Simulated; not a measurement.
**BaS: uniaxial strain ε_zz = −1.50 %**

The parent structure is BaS in the rock salt structure (space group Fm-3m, No. 225; a = 6.429 Å). Axes: x, y, z lie along the cube axes.

One thing is altered: uniaxial strain ε_zz = −1.50 %, all other strain components held at zero, atoms relaxed at fixed cell.

Method: PBE (PAW; 420 eV plane waves; no spin-orbit coupling). Settings: 9×9×9 k-points, 0.05 eV Fermi–Dirac smearing.

| quantity | base | changed | shift |
|---|---|---|---|
| volume per atom | 33.21 Å³ | 32.71 Å³ | -0.50 Å³ |
| space group | Fm-3m (No. 225) | I4/mmm (No. 139) | – |
| energy relative to the base (free energy F) | 0 meV/atom | +2.2 meV/atom | +2.2 meV/atom |
| pressure (mean of the normal stresses, compression positive) | -0.01 GPa | 0.67 GPa | +0.68 GPa |
| band gap | 2.23 eV | 2.17 eV | -0.06 eV |
| gap character | – | indirect, Γ → M | – |
| smallest direct gap | 2.35 eV | 2.29 eV | -0.06 eV |
| electron mass | 1.3 mₑ along k, 0.34 mₑ across (at X) | 1.3 mₑ along k, 0.34 mₑ across (at X) | – |
| hole mass | – | 0.22 mₑ along z, 2.9 mₑ across (at Γ) | – |
| valence-band top at Γ (three highest levels, from the VBM) | 0.00, 0.00, 0.00 eV | 0.00, -0.05, -0.05 eV | – |
| stress (xx, yy, zz, yz, xz, xy; compression positive) | – | (0.27, 0.27, 1.48, 0.00, 0.00, 0.00) GPa | – |

Effective masses come from finite differences of ±0.01 Å⁻¹. Along k means along the line from Γ to the band edge. Stability against distortions was not tested. k-point labels follow each cell's own Brillouin zone.
